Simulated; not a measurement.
Take SnO (space group P4/nmm, No. 129; a = 3.8371 Å, c = 4.7588 Å; layered, stacked along the Cartesian z axis) as the base. Axes: x, y, z lie along a, b, c of the conventional cell.

Computed with Kohn–Sham DFT with the PBE-D3(BJ) functional, run with PAW and 420 eV plane waves, scalar-relativistic without spin-orbit coupling.

Strains are applied to the cell and any free atomic positions relax.

One change was made to it. Results:

The largest internal atomic displacement is 0.011 Å; the energy grows by 0.7 meV/atom; the pressure (mean of the normal stresses, compression positive) goes from zero to -0.7 GPa.

Problem. What was done to the base?
(A) uniaxial strain ε_xx = +3.00 %
(B) uniaxial strain ε_xx = +2.40 %
(C) uniaxial strain ε_xx = +1.20 %

Solution. C, uniaxial strain ε_xx = +1.20 %. For comparison, the energy relative to the base in the other runs: uniaxial strain ε_xx = +2.40 % gives +2.8 meV/atom; uniaxial strain ε_xx = +3.00 % gives +4.4 meV/atom.

Stability against distortions was not tested. All final runs are without spin polarisation.
